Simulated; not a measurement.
Output of an unnamed-code run (abridged):

```
WARN output.stress: scf.convergence.dr2_threshold = 1e-7 eV (the SCF's general default) is looser than the 8e-10 eV advised for a printed stress (1e-10 eV for …
WARN output.stress: scf.exx.energy_threshold = 1e-6 eV is looser than the 8e-8 eV advised for a stress under a hybrid functional (1e-8 eV for each atom of the …
WARN dft: RAYON_NUM_THREADS=1 ignored (pool sized by the plan → 1); use --threads N
Pseudopotentials: kind: paw
Pseudopotential: Zn, paw, valence charge 12
Pseudopotential: In, paw, valence charge 13
Pseudopotential: Cu, paw, valence charge 19
Pseudopotential: S, paw, valence charge 6
Crystal: 8 atoms, lattice volume = 173.797 Å³
Basis set: ecut = 420 eV, 3411 PW (Γ), exchange–correlation on 96×96×96 points (8 copies of the dense FFT grid, shifted against one another)
Bands: 48, of which v1, the nominal top of the filled ones, is band 40 counted from 1 (39 counted from 0)
Symmetry: 8 space group operations
Space group: I-42m (ITA 121), of the structure as read, at distance tolerance 5.6e-5 Å
k-points: 6 of 27 (time reversal used)
PAW frozen core: Zn, regenerated for the run's functional, and the local potential with it
PAW frozen core: In, regenerated for the run's functional, and the local potential with it
PAW frozen core: Cu, regenerated for the run's functional, and the local potential with it
PAW frozen core: S, regenerated for the run's functional, and the local potential with it
Initial density: superposition of atomic densities (neutral atoms: chi_scale 0, normalization atom), corrected by the library's trained network
Initial wavefunctions: pseudopotential atomic-orbital guess
Eigensolver: davidson
Functional: x = pbe(κ = 0.804, μ = 0.2195149727645171), c = pbe(β = 0.06672455060314922), warm-up for x = 0.75 pbe(κ = 0.804, μ = 0.2195149727645171) + 0.25 exact, c = pbe(β = 0.06672455060314922)
   [... inner SCF lines left out ...]
SCF 1 stopped early in 5 iterations: F = -22474.478076 eV  dr2 = 4.98e-6
Functional: x = 0.75 pbe(κ = 0.804, μ = 0.2195149727645171) + 0.25 exact, c = pbe(β = 0.06672455060314922)
Exchange kernel: α = 0.2500, full range, Wigner–Seitz truncation, v(0) = 9682.1157 eV·Å³, q-mesh 3×3×3, nearest image of the exchange supercell L = 16.74 Å, …
SCF 2 stopped early in 8 iterations: F = -22480.458473 eV  dr2 = 1.27e-5
hybrid outer 1: dexx = +7.299e-2 eV, tail = 1.95e-4 eV
Exchange kernel: α = 0.2500, full range, Wigner–Seitz truncation, v(0) = 9682.1157 eV·Å³, q-mesh 3×3×3, nearest image of the exchange supercell L = 16.74 Å, …
SCF 3 converged in 7 iterations: F = -22480.457150 eV  dr2 = 1.73e-9
hybrid outer 2: dexx = +4.849e-6 eV, tail = 1.26e-7 eV, Δε = 4.34e-3 eV (about 1.40e-4 eV left of the loop's levels), ΔF = 2.97e-3 eV/Å (tail 1.01e-3)
Exchange kernel: α = 0.2500, full range, Wigner–Seitz truncation, v(0) = 9682.1157 eV·Å³, q-mesh 3×3×3, nearest image of the exchange supercell L = 16.74 Å, …
SCF 4 converged in 3 iterations: F = -22480.457150 eV  dr2 = 3.38e-10
hybrid outer 3: dexx = +4.027e-9 eV, tail = 1.05e-9 eV, Δε = 1.63e-4 eV (about 2.35e-5 eV left of the loop's levels), ΔF = 1.27e-4 eV/Å (tail 7.72e-5)
hybrid SCF converged: 3 outer / 18 inner (+5 warm-up), last move |dexx| = 4.03e-9 eV, tail = 1.05e-9 eV
Stability not checked (fock_operator)
Free energy (F): -22480.457150 eV
Frozen-core exchange: fock
Harris-Foulkes:  -22480.457150 eV  (|F-HF|=3.31e-10)
Internal energy: -22480.457150 eV  (E = F + TS)
E sigma→0 (E₀):  -22480.457150 eV
Fermi energy:    6.452871 eV
--- Per-component energies (eV) ---
  E_band       = -777.578278
  E_kinetic    = 1228.127184
  E_local      = -11770.253028  (includes V_loc(G=0)·N_el)
  E_nonlocal   = 2131.278451
  E_hartree    = 5068.503726
  E_xc         = -738.998861
  E_vxc        = -510.407696  (∫ρ·V_xc dr)
  E_exx        = -303.545077  (= α·E_x^exact, valence–valence)
  E_paw        = -11830.686966  (= ΣΔE_a)
  E_vpaw       = -1386.239151  (= ΣTr[D̂ρ^β])
  E_aug_tail   = -0.000446  (compensation charges beyond the density's cutoff)
  E_ewald      = -6265.981066
  E_core_change = 1.098933  (= ΣΔE_core)
  E_smearing   = -0.000000  (= −TS)
  E_closure    = 0.000000  (closes the sum)
  Σ components = -22480.457150   (vs F -22480.457150, Δ=3.64e-12)
--- Forces (eV/Å), atoms counted from 1 ---
  atom   1  Zn     0.00000000     0.00000000    -0.00000000
  atom   2  Zn     0.00000000    -0.00000000    -0.00000000
  atom   3  In     0.00000000     0.00000000     0.00000000
  atom   4  Cu    -0.00000000     0.00000000    -0.00000000
  atom   5  S      0.28626482     0.28626482    -0.06088902
  atom   6  S      0.28626482    -0.28626482     0.06088902
  atom   7  S     -0.28626482    -0.28626482    -0.06088902
  atom   8  S     -0.28626482     0.28626482     0.06088902
  max |Σ_I F_I| component: 5.55e-17 eV/Å
--- Stress (GPa, compression-positive) ---
       -3.688863       0.000000       0.000000
       -0.000000      -3.688863      -0.000000
        0.000000      -0.000000      -3.422338
  P = ⅓ Tr σ = -3.6000 GPa (-36.000 kbar)
  The stress holds the Pulay correction. Without it, at fixed plane waves, as pw.x and ABINIT print it: P = -3.6889 GPa
--- Band table (eV; the first three rows and the last of 6) ---
  k-point 0: bands = ["-110.8169", "-66.6538", "-66.6368", "-66.6368", "-11.0359", "-11.0259", "-11.0259", "-10.8080", "-10.7960", "-9.4393", "-8.0707", "-8.0499", "-8.0499", "-3.1597", "-3.1597", "-3.0477", "-3.0435", "-3.0427", "-2.9717", [...]
  k-point 1: bands = ["-110.8168", "-66.6538", "-66.6368", "-66.6368", "-11.0492", "-11.0368", "-11.0333", "-10.8047", "-10.7944", "-8.9089", "-8.3545", "-8.2554", "-8.1288", "-3.1498", "-3.1487", "-3.1333", "-3.0195", "-2.9694", "-2.9549", [...]
  k-point 2: bands = ["-110.8169", "-66.6538", "-66.6368", "-66.6368", "-11.0423", "-11.0327", "-11.0320", "-10.8066", "-10.7950", "-9.0787", "-8.3343", "-8.1610", "-8.1095", "-3.1657", "-3.1495", "-3.0995", "-3.0305", "-2.9901", "-2.9799", [...]
  k-point 5: bands = ["-110.8168", "-66.6538", "-66.6368", "-66.6368", "-11.0501", "-11.0312", "-11.0286", "-10.8069", "-10.7950", "-8.7255", "-8.5472", "-8.4126", "-8.0551", "-3.1779", "-3.1268", "-3.0948", "-3.0885", "-3.0326", "-2.9931", [...]
```

The structure:

```xyz
8
Lattice="-2.7896 2.7896 5.5835 2.7896 -2.7896 5.5835 2.7896 2.7896 -5.5835" Properties=species:S:1:pos:R:3 pbc="T T T"
Zn     0.0000     2.7896     2.7917
Zn     2.7896     0.0000     2.7917
In     0.0000     0.0000     5.5835
Cu     0.0000     0.0000     0.0000
S      1.3155     1.3155     1.4360
S     -1.4741     1.4741     4.1475
S      1.4741     1.4741     7.0195
S      1.4741    -1.4741     4.1475
```

Question: What input produced this log?

Answer: Other spellings and defaults could give the same log, and not every line can be read from it. The input that was run (DFT, PBE0, plane waves, default PAW files made with PBE):

Unnamed-code input:
```yaml
crystal:
  lattice:
    - [-2.789578, 2.789578, 5.583496]
    - [2.789578, -2.789578, 5.583496]
    - [2.789578, 2.789578, -5.583496]
  atoms:
    - { symbol: Zn, position: [0.750000, 0.250000, 0.500000] }
    - { symbol: Zn, position: [0.250000, 0.750000, 0.500000] }
    - { symbol: In, position: [0.500000, 0.500000, 0.000000] }
    - { symbol: Cu, position: [0.000000, 0.000000, 0.000000] }
    - { symbol: S, position: [0.364380, 0.364380, 0.471580] }
    - { symbol: S, position: [0.635620, 0.107200, 0.000000] }
    - { symbol: S, position: [0.892800, 0.892800, 0.528420] }
    - { symbol: S, position: [0.107200, 0.635620, 0.000000] }
basis:
  ecutwfc: 420.0 eV
kpoints:
  mp_grid: { grid: [3, 3, 3] }
hamiltonian:
  xc: pbe0
  pseudopotentials: { kind: paw }
scf:
  occupations: { method: gaussian, width: 0.01 eV }
output:
  forces: true
  eigenvalues: true
  stress: true
```

The starting cell comes from a database of computed structures (which also holds hypothetical and non-ambient phases and stackings), without a prior relaxation at this level. Its lattice was rescaled by a random factor within 2.5 % of one. With a pressure of about -4 GPa the cell is away from its equilibrium volume at this level. The unnamed code's pressure includes its estimate of the finite-basis (Pulay) stress.

The unnamed code is a first-principles code.
